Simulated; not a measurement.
Structure of amorphous Si42O42C21 (periodic cell): The frame is taken from the quench, at a set temperature of 300 K (mean kinetic temperature of the stretch 373 K), run with the CHGNet potential and a short-range wall. O atoms were pushed apart under 1.9 Å during the dynamics, to hinder bonds among them. The volume is set by the preparation, not predicted. It is a model cell: composition and starting density were chosen by hand, and all elements were melted together. Levels lie close to the Fermi energy in this frame, and no moments were tried. The stretch lasted under a few ps.

```yaml
crystal:
  lattice:
    - [11.71822, 0.00000, 0.00000]
    - [0.00000, 11.71822, 0.00000]
    - [0.00000, 0.00000, 11.71822]
  atoms:
    - { symbol: Si, position: [0.72452, 0.47350, 0.29062] }
    - { symbol: Si, position: [0.17360, 0.37952, 0.51705] }
    - { symbol: Si, position: [0.96593, 0.08002, 0.06481] }
    - { symbol: Si, position: [0.01769, 0.26047, 0.77502] }
    - { symbol: Si, position: [0.67519, 0.08510, 0.73931] }
    - { symbol: Si, position: [0.76304, 0.02300, 0.21696] }
    - { symbol: Si, position: [0.11181, 0.88302, 0.98407] }
    - { symbol: Si, position: [0.33527, 0.01285, 0.38493] }
    - { symbol: Si, position: [0.01353, 0.86720, 0.54429] }
    - { symbol: Si, position: [0.36005, 0.41746, 0.32773] }
    - { symbol: Si, position: [0.41245, 0.44827, 0.12314] }
    - { symbol: Si, position: [0.43176, 0.51211, 0.79899] }
    - { symbol: Si, position: [0.89591, 0.37508, 0.16004] }
    - { symbol: Si, position: [0.98787, 0.59876, 0.30622] }
    - { symbol: Si, position: [0.16786, 0.95621, 0.74717] }
    - { symbol: Si, position: [0.61364, 0.51767, 0.97991] }
    - { symbol: Si, position: [0.56159, 0.83414, 0.16470] }
    - { symbol: Si, position: [0.49499, 0.24576, 0.73627] }
    - { symbol: Si, position: [0.63556, 0.93607, 0.90044] }
    - { symbol: Si, position: [0.19881, 0.63469, 0.86297] }
    - { symbol: Si, position: [0.67989, 0.81900, 0.39630] }
    - { symbol: Si, position: [0.91520, 0.36757, 0.42558] }
    - { symbol: Si, position: [0.90596, 0.49664, 0.76488] }
    - { symbol: Si, position: [0.84266, 0.15347, 0.91705] }
    - { symbol: Si, position: [0.53380, 0.64314, 0.30502] }
    - { symbol: Si, position: [0.80384, 0.68775, 0.58802] }
    - { symbol: Si, position: [0.77930, 0.21936, 0.46582] }
    - { symbol: Si, position: [0.20178, 0.20877, 0.06295] }
    - { symbol: Si, position: [0.51091, 0.22337, 0.42793] }
    - { symbol: Si, position: [0.39814, 0.78553, 0.27049] }
    - { symbol: Si, position: [0.28350, 0.14474, 0.60514] }
    - { symbol: Si, position: [0.28294, 0.60848, 0.17555] }
    - { symbol: Si, position: [0.01596, 0.57347, 0.91446] }
    - { symbol: Si, position: [0.86232, 0.78857, 0.86070] }
    - { symbol: Si, position: [0.43268, 0.12143, 0.97225] }
    - { symbol: Si, position: [0.79019, 0.40280, 0.97924] }
    - { symbol: Si, position: [0.72461, 0.75539, 0.06933] }
    - { symbol: Si, position: [0.89358, 0.00784, 0.44383] }
    - { symbol: Si, position: [0.52187, 0.09725, 0.18238] }
    - { symbol: Si, position: [0.05907, 0.42686, 0.06505] }
    - { symbol: Si, position: [0.86432, 0.81470, 0.21768] }
    - { symbol: Si, position: [0.66585, 0.88890, 0.62719] }
    - { symbol: O, position: [0.97596, 0.38588, 0.71723] }
    - { symbol: O, position: [0.94027, 0.68920, 0.92432] }
    - { symbol: O, position: [0.42006, 0.19074, 0.62976] }
    - { symbol: O, position: [0.50201, 0.18946, 0.08297] }
    - { symbol: O, position: [0.23285, 0.05780, 0.30065] }
    - { symbol: O, position: [0.83596, 0.57877, 0.66918] }
    - { symbol: O, position: [0.21672, 0.10282, 0.71452] }
    - { symbol: O, position: [0.71854, 0.07075, 0.87513] }
    - { symbol: O, position: [0.59960, 0.87267, 0.50230] }
    - { symbol: O, position: [0.44015, 0.65835, 0.61229] }
    - { symbol: O, position: [0.46725, 0.35503, 0.41026] }
    - { symbol: O, position: [0.91992, 0.76478, 0.57457] }
    - { symbol: O, position: [0.59561, 0.95717, 0.75128] }
    - { symbol: O, position: [0.28777, 0.74635, 0.18188] }
    - { symbol: O, position: [0.53238, 0.43963, 0.05657] }
    - { symbol: O, position: [0.89859, 0.69658, 0.26541] }
    - { symbol: O, position: [0.98180, 0.11720, 0.39696] }
    - { symbol: O, position: [0.46354, 0.37905, 0.74858] }
    - { symbol: O, position: [0.20905, 0.24863, 0.54233] }
    - { symbol: O, position: [0.80510, 0.44468, 0.84885] }
    - { symbol: O, position: [0.63073, 0.21250, 0.71552] }
    - { symbol: O, position: [0.12504, 0.98406, 0.87615] }
    - { symbol: O, position: [0.24651, 0.41851, 0.40605] }
    - { symbol: O, position: [0.46799, 0.17739, 0.85314] }
    - { symbol: O, position: [0.67171, 0.61997, 0.05378] }
    - { symbol: O, position: [0.15856, 0.33324, 0.02234] }
    - { symbol: O, position: [0.64819, 0.09859, 0.23815] }
    - { symbol: O, position: [0.03691, 0.39125, 0.49228] }
    - { symbol: O, position: [0.23525, 0.46297, 0.62053] }
    - { symbol: O, position: [0.78309, 0.26559, 0.97961] }
    - { symbol: O, position: [0.18215, 0.60934, 0.72216] }
    - { symbol: O, position: [0.71160, 0.76591, 0.66846] }
    - { symbol: O, position: [0.36537, 0.88199, 0.36307] }
    - { symbol: O, position: [0.08694, 0.13160, 0.08669] }
    - { symbol: O, position: [0.65239, 0.22856, 0.41322] }
    - { symbol: O, position: [0.29198, 0.14462, 0.97645] }
    - { symbol: O, position: [0.98735, 0.94181, 0.03630] }
    - { symbol: O, position: [0.81222, 0.34898, 0.52725] }
    - { symbol: O, position: [0.30404, 0.04782, 0.51395] }
    - { symbol: O, position: [0.89706, 0.17835, 0.79487] }
    - { symbol: O, position: [0.05531, 0.94100, 0.67040] }
    - { symbol: O, position: [0.55206, 0.56337, 0.86504] }
    - { symbol: C, position: [0.32394, 0.54148, 0.03032] }
    - { symbol: C, position: [0.78562, 0.07824, 0.53250] }
    - { symbol: C, position: [0.88565, 0.47274, 0.30549] }
    - { symbol: C, position: [0.31528, 0.53511, 0.91212] }
    - { symbol: C, position: [0.50580, 0.98191, 0.98226] }
    - { symbol: C, position: [0.87701, 0.12855, 0.18158] }
    - { symbol: C, position: [0.66171, 0.59423, 0.37573] }
    - { symbol: C, position: [0.91389, 0.21901, 0.36721] }
    - { symbol: C, position: [0.88799, 0.22930, 0.23740] }
    - { symbol: C, position: [0.79852, 0.91672, 0.33205] }
    - { symbol: C, position: [0.38190, 0.59520, 0.66541] }
    - { symbol: C, position: [0.42584, 0.12611, 0.31905] }
    - { symbol: C, position: [0.41625, 0.54895, 0.24861] }
    - { symbol: C, position: [0.25721, 0.57160, 0.64540] }
    - { symbol: C, position: [0.49536, 0.96046, 0.10124] }
    - { symbol: C, position: [0.74883, 0.01921, 0.62259] }
    - { symbol: C, position: [0.72721, 0.66876, 0.44421] }
    - { symbol: C, position: [0.30037, 0.15062, 0.27693] }
    - { symbol: C, position: [0.73493, 0.83109, 0.94066] }
    - { symbol: C, position: [0.26619, 0.23872, 0.20743] }
    - { symbol: C, position: [0.33698, 0.34060, 0.20192] }
```

Calculation: PBE, scalar-relativistic without spin-orbit coupling (plane waves to 420 eV, PAW). Sampling: the zone centre alone; Fermi-Dirac width 0.02 eV; no spin polarisation. One k-point is coarse where levels lie close to the Fermi energy, as here: forces can move by some tenths of an eV/Å on a denser mesh.

Problem. What static pressure (without the ions' kinetic part) does the frame have on this sampling and cutoff?

Solution. 1.52 GPa

Problem. Give the DFT forces beside those of the CHGNet potential, and the mean absolute difference of the components.

Solution. 
| atom | Fx | Fy | Fz | Fx CHGNet | Fy CHGNet | Fz CHGNet |
|---|---|---|---|---|---|---|
| Si1 | -0.06 | -0.04 | -0.43 | 0.08 | 0.16 | 0.05 |
| Si2 | 0.58 | 0.38 | -0.54 | 0.41 | 0.57 | -0.31 |
| Si3 | -2.57 | -1.07 | -1.36 | -1.74 | -1.11 | -0.41 |
| Si4 | 0.12 | 0.36 | -0.25 | -0.24 | 0.08 | -0.12 |
| Si5 | 0.96 | -0.34 | -1.41 | 0.71 | -0.24 | -0.59 |
| Si6 | 0.92 | -1.03 | -0.49 | 0.31 | 0.09 | -0.27 |
| Si7 | -0.45 | 1.11 | -0.84 | -0.38 | 0.85 | -0.32 |
| Si8 | 1.19 | 0.03 | 0.39 | 0.72 | 0.01 | 0.05 |
| Si9 | 0.74 | 0.98 | 0.72 | -0.10 | 0.95 | 0.33 |
| Si10 | 1.84 | -0.11 | 1.28 | 1.33 | -0.31 | 1.62 |
| Si11 | -0.84 | -0.48 | -0.11 | -0.63 | 0.15 | -0.61 |
| Si12 | 1.09 | -1.06 | 1.88 | 0.10 | 0.10 | 0.64 |
| Si13 | 0.01 | 0.13 | 2.14 | -0.31 | 0.38 | 1.28 |
| Si14 | 1.11 | -1.19 | 0.46 | 0.29 | -1.16 | 0.27 |
| Si15 | 2.14 | 0.95 | -0.17 | 0.95 | 1.29 | 0.05 |
| Si16 | 2.80 | -0.86 | 0.63 | 0.98 | 0.10 | 0.04 |
| Si17 | 0.94 | 0.01 | 1.30 | -0.18 | -0.36 | 0.37 |
| Si18 | -1.09 | 0.16 | 0.49 | -0.41 | 0.13 | 0.41 |
| Si19 | -0.81 | -0.80 | 0.99 | -0.22 | 0.79 | -0.15 |
| Si20 | 0.48 | 0.43 | 0.52 | 0.51 | -0.35 | 0.35 |
| Si21 | -0.15 | 0.44 | -1.87 | 0.45 | -0.21 | -0.06 |
| Si22 | 1.55 | 0.83 | 0.29 | 0.04 | 0.70 | 0.87 |
| Si23 | -0.35 | 0.57 | -0.19 | -0.55 | 0.10 | -0.43 |
| Si24 | 0.02 | -0.63 | 2.26 | -0.40 | -0.45 | 0.87 |
| Si25 | -2.24 | 0.34 | -0.17 | -0.63 | -0.28 | -0.32 |
| Si26 | -0.20 | -0.61 | -0.36 | -0.47 | -0.31 | -0.43 |
| Si27 | 0.22 | 0.25 | 1.47 | 0.28 | 0.34 | 0.90 |
| Si28 | -0.37 | -0.60 | 1.99 | -0.04 | -0.33 | 1.00 |
| Si29 | -0.13 | 0.43 | -1.79 | 0.35 | 0.50 | -0.85 |
| Si30 | 0.80 | -0.69 | -0.53 | 0.53 | -0.58 | -0.75 |
| Si31 | -0.03 | 2.01 | 0.36 | 0.40 | 1.94 | 0.15 |
| Si32 | -0.50 | -1.72 | -1.85 | -0.10 | -0.59 | -0.60 |
| Si33 | 0.86 | -1.35 | -0.52 | 0.70 | -0.55 | 0.18 |
| Si34 | -0.02 | 1.37 | -1.04 | -0.52 | 0.58 | -0.06 |
| Si35 | 0.18 | 0.50 | 0.57 | 0.17 | 0.12 | 0.72 |
| Si36 | -2.12 | 1.52 | 1.20 | -0.67 | 0.79 | 0.77 |
| Si37 | -1.40 | -0.46 | 1.48 | -0.85 | -0.67 | 1.49 |
| Si38 | 0.39 | -1.10 | -1.58 | 0.61 | -0.90 | -0.24 |
| Si39 | -1.38 | -0.74 | 2.17 | -0.80 | -1.22 | 0.69 |
| Si40 | 0.68 | 0.98 | -0.42 | 0.19 | 0.33 | -0.38 |
| Si41 | -2.43 | 3.46 | -1.88 | -0.93 | 2.29 | -1.26 |
| Si42 | 0.01 | 0.40 | -0.52 | -0.65 | 0.35 | -0.48 |
| O43 | 0.10 | -0.91 | -0.17 | -0.08 | -0.12 | -0.04 |
| O44 | -0.96 | 0.65 | 1.90 | -0.75 | 0.72 | 0.70 |
| O45 | -0.38 | 0.19 | 0.17 | -0.63 | -0.01 | 0.12 |
| O46 | -1.07 | 0.39 | -1.67 | -0.73 | 0.31 | -1.39 |
| O47 | -0.64 | -0.05 | -0.41 | -0.46 | 0.12 | -0.32 |
| O48 | 0.70 | -0.91 | 0.44 | 0.55 | -0.60 | 0.28 |
| O49 | -0.26 | -1.67 | 0.63 | -0.46 | -1.49 | 0.71 |
| O50 | 0.03 | 0.15 | 0.25 | 0.21 | -0.08 | 0.50 |
| O51 | 0.00 | 0.55 | 1.21 | 0.31 | 0.31 | 0.33 |
| O52 | 1.49 | 1.44 | -1.29 | 1.61 | 1.67 | -1.49 |
| O53 | -0.57 | 0.51 | 0.38 | -0.80 | 0.27 | -0.35 |
| O54 | -0.26 | 0.07 | -0.05 | 0.01 | -0.02 | 0.13 |
| O55 | -0.13 | -0.56 | 0.55 | -0.51 | -0.59 | 0.43 |
| O56 | 0.51 | 1.63 | 1.40 | 0.21 | 1.03 | 0.42 |
| O57 | -0.20 | -0.93 | 0.15 | 0.37 | -0.91 | 0.30 |
| O58 | 0.99 | -2.01 | 1.11 | 0.17 | -1.19 | 0.72 |
| O59 | -1.34 | 0.50 | 0.03 | -0.91 | 0.64 | -0.29 |
| O60 | 0.07 | 1.07 | 0.33 | 0.02 | 0.48 | 0.17 |
| O61 | 0.40 | -0.30 | 0.82 | 0.38 | -0.46 | 0.60 |
| O62 | 0.60 | 0.35 | -1.60 | 0.32 | 0.00 | -1.04 |
| O63 | -0.79 | 0.80 | -0.29 | -0.58 | 0.46 | -0.16 |
| O64 | -0.41 | -0.89 | 1.87 | 0.05 | -0.71 | 0.62 |
| O65 | -0.66 | 0.67 | 0.32 | -0.35 | 0.52 | 0.00 |
| O66 | 0.34 | 0.72 | -1.11 | -0.06 | 0.43 | -0.55 |
| O67 | 0.67 | 1.23 | 0.15 | 0.36 | 0.78 | 0.12 |
| O68 | -0.61 | 0.96 | -0.94 | -0.45 | 0.48 | -0.53 |
| O69 | -0.62 | 0.34 | 0.00 | 0.25 | -0.01 | 0.23 |
| O70 | 1.18 | 0.57 | 0.38 | 0.81 | 0.26 | 0.24 |
| O71 | -0.68 | -1.41 | -1.13 | -0.49 | -0.81 | -0.62 |
| O72 | -0.11 | -2.19 | -0.85 | -0.48 | -1.14 | -0.69 |
| O73 | 0.01 | 0.38 | -1.54 | 0.13 | 0.40 | -0.60 |
| O74 | 0.11 | -0.55 | -0.30 | 0.37 | -0.25 | 0.10 |
| O75 | -0.52 | -0.27 | 0.68 | -0.41 | 0.34 | 0.71 |
| O76 | 2.50 | 1.04 | -0.50 | 2.18 | 0.96 | -0.06 |
| O77 | -1.77 | 0.31 | 0.24 | -1.59 | 0.04 | -0.18 |
| O78 | 0.60 | 0.01 | 0.69 | 0.48 | -0.07 | 0.63 |
| O79 | 0.21 | -0.13 | 0.66 | 0.16 | -0.01 | 0.11 |
| O80 | 0.35 | -0.64 | -1.56 | 0.39 | -0.91 | -1.21 |
| O81 | 0.15 | -1.78 | -0.74 | 0.16 | -1.25 | -0.56 |
| O82 | 0.17 | 1.00 | -1.51 | 0.49 | 0.49 | -0.67 |
| O83 | -1.87 | -1.25 | -2.40 | -1.05 | -0.81 | -1.38 |
| O84 | -1.30 | -0.32 | -1.57 | -0.54 | -0.37 | -0.77 |
| C85 | 0.09 | -0.13 | -0.10 | -0.51 | 0.26 | -1.55 |
| C86 | 1.93 | 1.05 | -1.55 | 0.78 | 1.09 | -0.75 |
| C87 | 0.01 | -1.03 | 0.38 | 0.04 | -0.37 | -0.15 |
| C88 | -0.24 | 1.44 | 0.17 | 0.22 | 0.39 | 0.96 |
| C89 | -0.35 | -0.18 | 0.33 | -0.54 | 0.17 | 0.48 |
| C90 | -0.19 | -2.16 | -0.32 | 0.00 | -0.95 | -0.57 |
| C91 | 0.63 | -0.27 | 1.38 | 1.12 | -0.07 | 0.43 |
| C92 | -1.74 | -0.19 | -1.30 | -0.30 | -0.95 | -1.44 |
| C93 | 0.64 | 0.65 | 0.80 | 0.66 | 0.58 | 1.19 |
| C94 | 0.97 | -0.31 | 1.15 | 0.12 | -0.19 | 0.55 |
| C95 | -0.78 | -0.73 | 1.23 | -1.43 | -1.92 | 1.64 |
| C96 | -0.57 | 0.12 | -0.30 | -0.76 | -0.22 | -0.26 |
| C97 | 0.24 | -1.02 | 0.76 | 0.33 | -0.06 | 1.13 |
| C98 | -1.40 | -0.60 | 0.88 | -0.18 | -0.43 | 0.27 |
| C99 | 1.49 | 0.47 | -0.20 | 0.45 | 0.63 | -0.38 |
| C100 | -1.28 | 0.02 | 1.55 | 0.10 | -0.30 | 0.75 |
| C101 | 0.00 | 0.92 | 0.60 | -0.43 | 0.28 | 0.28 |
| C102 | 1.00 | 1.11 | -0.63 | 1.49 | -0.22 | 0.61 |
| C103 | 0.07 | 0.39 | -1.22 | 0.97 | -0.36 | -0.99 |
| C104 | 1.52 | 0.40 | -1.90 | 1.21 | 2.02 | -1.61 |
| C105 | -0.62 | -1.45 | -0.67 | -1.26 | -2.35 | -0.37 |
(forces in eV/Å)
Mean absolute difference 0.465 eV/Å against an r.m.s. DFT component of 1.01 eV/Å.
